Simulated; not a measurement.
A run: Na2S with a change (biaxial strain −1.50 %, plane normal [001], relaxed out of plane); PBE, no spin-orbit coupling.

Input:

Input:
```yaml
crystal:
  lattice:
    - [4.5745777595, 0, 0]
    - [0, 4.5745777595, 0]
    - [2.2872888797, -2.2872888797, 3.3086043827]
  atoms:
    - { symbol: Na, position: [0.75, 0.75, 0.5] }
    - { symbol: Na, position: [0.25, 0.25, 0.5] }
    - { symbol: S, position: [0, 0, 0] }
basis: { ecutwfc: 420, ecutrho_ratio: 4, xc_grid: 2, fft_grid_basis: typed }
kpoints: { mp_grid: { grid: [9, 9, 9] } }
hamiltonian:
  xc: pbe
  dispersion: none
  pseudopotentials: { kind: paw }
scf: { occupations: { method: fermi_dirac, width: 0.05 } }
relax: { f_tol: 0.005, max_steps: 50, cell: { stress_tol: 0.01, fix: [a, b, gamma] } }
output: { forces: true, stress: true }
checkpoint: { write: state.ck, write_every: 1000 }
```

Output (explanatory and most iteration lines left out):

```
Relaxation: its limit of steps is 50 (relax.max_steps)
Pseudopotential: Na, paw, valence charge 9
Pseudopotential: S, paw, valence charge 6
Crystal: 3 atoms, lattice volume = 69.238 Å³
Basis set: ecut = 420 eV, 1379 PW (Γ), exchange–correlation on 64×64×64 points (8 copies of the dense FFT grid, shifted against one another)
Bands: 16, of which v1, the nominal top of the filled ones, is band 12 counted from 1 (11 counted from 0)
Symmetry: 16 space group operations
Space group: I4/mmm (ITA 139), of the structure as read, at distance tolerance 4.1e-5 Å
k-points: 75 of 729
Functional: x = pbe(κ = 0.804, μ = 0.2195149727645171), c = pbe(β = 0.06672455060314922)
SCF iter   1: F=—  HF=-3878.137764 eV  |F-HF|=—  |Δ(HF+E_count)|=         —  Δρ=3.37e-4  dr2=1.06e-4  ethr=1.77e-3  ⟨swp⟩=5.1  Hψ=5798  notcnv=0
SCF iter   2: F=—  HF=-3878.137034 eV  |F-HF|=—  |Δ(HF+E_count)|=   7.30e-4  Δρ=6.34e-4  dr2=6.44e-4  ethr=4.40e-7  ⟨swp⟩=3.0  Hψ=2900  notcnv=0
SCF 1 converged in 8 iterations: F = -3878.136808 eV  dr2 = 2.23e-8
relax step   1: F+E_penalty+E_count = -3878.13680821 eV  Δ(F+E_penalty+E_count) = +0.000e0 eV  max|allowed force component| = 6.650e-17 eV/Å  Δτ_max = 0.0000 Å  P = +0.669 GPa  Ω = 69.238 Å³  fix = [a, b, gamma]  reactions: a +0.964, b +0.964 GPa  (8 SCF iters, dr2 threshold 1.00e-7 eV, accepted)
[... steps on the carried basis left out ...]
relax step   3: F+E_penalty+E_count = -3878.13682891 eV  Δ(F+E_penalty+E_count) = -1.214e-6 eV  max|allowed force component| = 3.469e-17 eV/Å  Δτ_max = 0.0000 Å  P = +0.627 GPa  Ω = 69.332 Å³  energy of the carried Pulay correction = -1.899e-6 eV  fix = [a, b, gamma]  reactions: a +0.940, b +0.940 GPa  (4 SCF iters, dr2 threshold 1.15e-9 eV, accepted)
Crystal: 3 atoms, lattice volume = 69.332 Å³
SCF iter   1: F=—  HF=-3878.136894 eV  |F-HF|=—  |Δ(HF+E_count)|=         —  Δρ=4.32e-6  dr2=4.46e-9  ethr=2.82e-6  ⟨swp⟩=2.2  Hψ=8452  notcnv=0
SCF iter   2: F=—  HF=-3878.136831 eV  |F-HF|=—  |Δ(HF+E_count)|=   6.35e-5  Δρ=2.43e-6  dr2=3.44e-9  ethr=1.86e-11  ⟨swp⟩=3.5  Hψ=2902  notcnv=0
SCF 4 converged in 7 iterations: F = -3878.136831 eV  dr2 = 6.59e-13
SCF converged after 7 iterations
Free energy (F): -3878.136831 eV
Internal energy: -3878.136831 eV  (E = F + TS)
E sigma→0 (E₀):  -3878.136831 eV
Fermi energy:    3.454762 eV
--- Forces (eV/Å), atoms counted from 1 ---
  atom   1  Na    -0.00000000    -0.00000000    -0.00000000
  atom   2  Na     0.00000000     0.00000000     0.00000000
  atom   3  S     -0.00000000     0.00000000     0.00000000
--- Stress (GPa, compression-positive) ---
        0.940158       0.000000       0.000000
        0.000000       0.940158      -0.000000
        0.000000      -0.000000      -0.000077
  P = ⅓ Tr σ = 0.6267 GPa (6.267 kbar)
--- Relaxed structure (3 steps of the walk, 3 accepted, 1 SCFs on fresh bases) ---
  cell:  # Å, volume = 69.3316 Å³
    - [4.5745777595, 1.3059610766526464e-22, 3.4565787848775223e-11]
    - [1.3059610974247502e-22, 4.5745777595, -3.456578812368177e-11]
    - [2.2872888797249664, -2.2872888797249664, 3.3130589875778464]
  atoms:
    - { symbol: Na, position: [0.7500000000000001, 0.75, 0.5] }
    - { symbol: Na, position: [0.24999999999999992, 0.25, 0.5] }
    - { symbol: S, position: [5.456569519710494e-35, -4.371160472951349e-35, -8.216061985654072e-35] }
```

Whether these cells are dynamically stable was not tested. The cell was made from Na2S in the anti-fluorite structure (space group Fm-3m, No. 225) by this change: biaxial strain −1.50 %, plane normal [001], relaxed out of plane.
